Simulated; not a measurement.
## Co3Sn2S2: response to strain

The parent structure is Co₃Sn₂S₂ (space group R-3m, No. 166; a = 5.292 Å, c = 12.974 Å (hexagonal axes); ferromagnetic). Axes: x lies along a and z along c of the hexagonal cell.

Strains are applied to the cell and any free atomic positions relax; under biaxial strain the out-of-plane vector relaxes too.

The values are results of an electronic-structure code, PBEsol, PAW, cutoff 420 eV, scalar-relativistic without spin-orbit coupling, not measurements.

Notes on the quantities. energy relative to the base: free energy F; pressure: mean of the normal stresses, compression positive.

| case | energy relative to the base | pressure | magnetic state |
|---|---|---|---|
| base | 0 meV/atom | 0.0 GPa | ferromagnetic |
| biaxial strain −2.45 %, plane normal [001], relaxed out of plane | +14 meV/atom | 4.4 GPa | weakly magnetic (sensitive to the mesh) |
| biaxial strain −0.86 %, plane normal [001], relaxed out of plane | +1.7 meV/atom | 1.4 GPa | weakly magnetic (sensitive to the mesh) |
| biaxial strain +0.59 %, plane normal [001], relaxed out of plane | +0.8 meV/atom | -0.9 GPa | ferromagnetic |
| uniaxial strain ε_xx = +1.25 % | +1.4 meV/atom | -1.4 GPa | ferromagnetic |

Other magnetic orders, which the real material may have, were not ruled out. Whether these cells are dynamically stable was not tested. Starting moments died away, wholly or in part, for the base; another magnetic solution may exist.
